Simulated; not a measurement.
This concerns the reaction energy. Reaction: C (graphite) + MgTe (wurtzite) + 2 Mg (hcp) → Mg3TeC (anti-perovskite). The sign is products less reactants.

Mg3TeC (anti-perovskite, Pm-3m), 5 atoms in the cell; this is a cell from a database of computed structures that this text hasn't matched to a measured one, k-point mesh 8×8×8 on the run's own vectors.
```
Mg3CTe
1.0
    4.43088     0.00000     0.00000
    0.00000     4.43088     0.00000
    0.00000     0.00000     4.43088
Mg Te C
3 1 1
Direct
  0.50000   0.00000   0.50000
  0.00000   0.50000   0.50000
  0.50000   0.50000   0.00000
  0.00000   0.00000   0.00000
  0.50000   0.50000   0.50000
```

C (graphite, P6₃/mmc), 4 atoms in the cell, k-point mesh 18×18×6 on the run's own vectors. Conventional cell: a = b = 2.465 Å, c = 6.742 Å, α = β = 90.00°, γ = 120.00°.

MgTe (wurtzite, P6₃mc), 4 atoms in the cell, k-point mesh 12×12×6 on the run's own vectors.
```
CELL_PARAMETERS angstrom
      4.54084     0.00000     0.00000
     -2.27042     3.93249     0.00000
      0.00000     0.00000     7.38761
ATOMIC_POSITIONS crystal
  Mg 0.33333 0.66667 0.99676
  Mg 0.66667 0.33333 0.49676
  Te 0.33333 0.66667 0.37324
  Te 0.66667 0.33333 0.87324
```

Mg (hcp, P6₃/mmc), 2 atoms in the cell, k-point mesh 24×24×12 on the run's own vectors. Conventional cell: a = b = 3.1370 Å, c = 5.1011 Å, α = β = 90.00°, γ = 120.00°.

Plane-wave PAW calculations with the program, its default PAW set, cutoff 420 eV. The structures are at rest with PBE+D3(BJ); other levels are single points on them. HSE06 runs on coarser k-point meshes, mended by the PBE difference between the two meshes. Some cells are metallic or hold partly filled levels, where a hybrid on a coarse mesh is less sure. Neutral cells; Fermi-Dirac smearing of at most 0.10 eV in the solids, energies taken to zero width. The lattices are those relaxed with PBE+D3(BJ), so at other levels the solids can be strained, which adds to the spread. A dispersion term (D3(BJ), or D4 for r2SCAN) was computed beside these levels and is taken off wherever the name lacks it. Nuclei at rest; no vibrational terms. No structure search was made; lower ones may exist. Spin-orbit coupling is left out.

Q: Estimate the value that PBE returns for this input.

A: 0.56 eV, for C (graphite) + MgTe (wurtzite) + 2 Mg (hcp) → Mg3TeC (anti-perovskite).

Q: How does the value move with the functional?

A: 
| Functional | value (eV) | less PBE |
|---|---|---|
| HSE06 | 0.51 | -0.05 |

The levels span 0.05 eV, from HSE06 (0.51) to PBE (0.56).
